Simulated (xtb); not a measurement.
xtb 6.7.1, GFN1-xTB: Hf(NMe2)4 (C[N](C)[Hf]([N](C)C)([N](C)C)[N](C)C), 37 atoms. The geometry is a generated start, not checked to be a minimum at this level.

```json
{
  "method": "GFN1-xTB",
  "--acc": "1 (default)",
  "--etemp (K)": "300 (default)",
  "detailed input (--input)": "none: ANC optimiser, Lindh (1995) Hessian, microcycle=20, maxdispl=1.0, hlow=0.01 (default)",
  "basis_functions": "106",
  "valence_electrons": "80"
}
```

Charge 0 and multiplicity 1 are set for this test and not shown to be the ground state.

The structure is relaxed from this start with --opt LEVEL for the levels crude, sloppy, loose, lax, normal, tight, vtight, extreme, once each. Up to the end of the extreme run atoms move by at most 1.5 Å along an axis.

Task: Which level is enough to come within 1 meV of the tightest end point?

Result: normal: 60 cycles against 83, ending 0.34 meV above.

```tsv
level	cycles	energy above the extreme run (meV)	gradient norm (eV/Å)
crude	7	110	0.33
sloppy	18	46	0.25
loose	24	37	0.081
lax	42	8.7	0.093
normal	60	0.34	0.033
tight	66	0.087	0.020
vtight	79	under 0.01	0.0014
extreme	83	—	0.0016
```
